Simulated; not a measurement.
Results of PBE-D3(BJ) (PAW) for zinc-blende ZnO (metastable phase).

Numerical settings: plane-wave cutoff 520 eV, 12×12×12 k mesh, Fermi–Dirac smearing 0.01 eV, scalar-relativistic PAW data made under PBE.

On both sides of the equilibrium volume: at 11.797 Å³/atom the pressure is 2.89 GPa and the direct gap at Γ 0.702 eV; at 12.278 Å³/atom they are -2.59 GPa and 0.647 eV. The fitted bulk modulus is 136 GPa.

Problem. Work out the volume deformation potential of this gap and its pressure coefficient, in two ways.

Solution. a_V = dE_g/d ln V = (0.647 − 0.702)/ln(12.278/11.797) = -1.38 eV. Since dP = −B d ln V, dE_g/dP = −a_V/B = 10 meV/GPa. Straight from the pressures: (0.702 − 0.647)/(2.89 − (-2.59)) = 10 meV/GPa. At this level and over this range the gap at Γ widens under pressure.

Note: the relaxation could not lower the start's symmetry, so the cell can be a saddle point above a distorted one.
